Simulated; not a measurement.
**Point defect Fe on the Si site (Fe_Si) in beta Si3N4**

Level of theory: PBE, PAW (plane waves to 420 eV). The supercell holds 84 host sites (1×1×3 repeats of a cell of 28 atoms), with a 2×2×2 shifted k-point sampling for the final energies. Site at the start: the Si(1) site. Finite-size correction: monopole term and site-potential alignment. Dielectric constants: PBE linear response of the host. Host gap at this level: 4.25 eV. Finite-size and sampling errors can reach tenths of an eV here. The semilocal functional narrows the gap, so deep levels can fall outside it. Spin–orbit coupling is left out, and no Hubbard U is applied to the open shells. Each state is the lowest found from its start.

Formation energies E_f are given with the Fermi level at the valence-band maximum. Chemical conditions: N-rich (Δμ(Si) = -2.47 eV, Δμ(Fe) = -0.085 eV, bounded by Fe3N (P6_322); only phases computed here count, gases as isolated molecules at 0 K); Si-rich (Δμ(Si) = 0.00 eV, Δμ(Fe) = -1.33 eV, bounded by FeSi2 (Cmce); only phases computed here count, gases as isolated molecules at 0 K). Reference phases: Fe: bcc Fe, ferromagnetic, Si: silicon.

Charges with a result: +1, 0, −1, −2. Others weren't obtained, and one of them could lie lower, also by skipping a charge.

| charge | moment (μB) | largest move off a lattice site (Å) | image correction with alignment (eV) | E_f, N-rich (eV) | E_f, Si-rich (eV) | above the lowest spin state (eV) |
|---|---|---|---|---|---|---|
| +1 | 1.0 | 0.08 | 0.26 | 2.19 | 5.91 | 0.00 |
| +1† | 1.0 | 0.11 | 0.26 | – | – | 0.11 |
| 0 | 4.0 | 0.12 | 0.01 | 2.47 | 6.20 | 0.00 |
| 0 | not spin-polarised | 0.08 | 0.00 | 2.58 | 6.30 | 0.11 |
| −1 | 5.0 | 0.16 | 0.14 | 3.25 | 6.98 | 0.00 |
| −1 | 1.0 | 0.16 | 0.15 | 4.28 | 8.00 | 1.02 |
| −2 | 4.0 | 0.21 | 0.74 | 6.28 | 10.00 | 0.00 |
| −2† | not spin-polarised | 0.20 | 0.75 | – | – | 1.77 |

† A state of higher energy that isn't settled.

Starting moments that weren't kept: charge +1 began with 3 μB and ended with 1.0.

Transition levels above the valence-band maximum: ε(+1/0) = 0.29 eV; ε(0/−1) = 0.78 eV; ε(−1/−2) = 3.02 eV. On the lower envelope of the bound states, inside the gap: (+1/0) at 0.29 eV; (0/−1) at 0.78 eV; (−1/−2) at 3.02 eV.

Flagged in the runs: a host whose relaxation on this sampling wasn't shown to rest, host ions not shown at rest.

All states together cost very roughly 8 core-hours.
